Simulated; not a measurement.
AlB2-type AlB₂, treated with PBE (plane waves, PAW).

Run with plane-wave cutoff 520 eV, 24×24×18 k mesh (along the axes of the cell as run), Fermi–Dirac smearing 0.05 eV, scalar-relativistic PAW data made under PBE.

Response to compression and expansion:

Shape and atoms are relaxed at each volume.

| V (Å³/atom) | P (GPa) | c (Å) | a (Å) |
|---|---|---|---|
| 8.248 | 7.87 | 3.229 | 2.975 |
| 8.420 | 3.74 | 3.260 | 2.991 |
| 8.592 | 0.00 | 3.290 | 3.007 |
| 8.763 | -3.39 | 3.321 | 3.023 |
| 8.935 | -6.46 | 3.352 | 3.039 |

Note: the bulk modulus comes from volumes at which shape and atoms were relaxed.
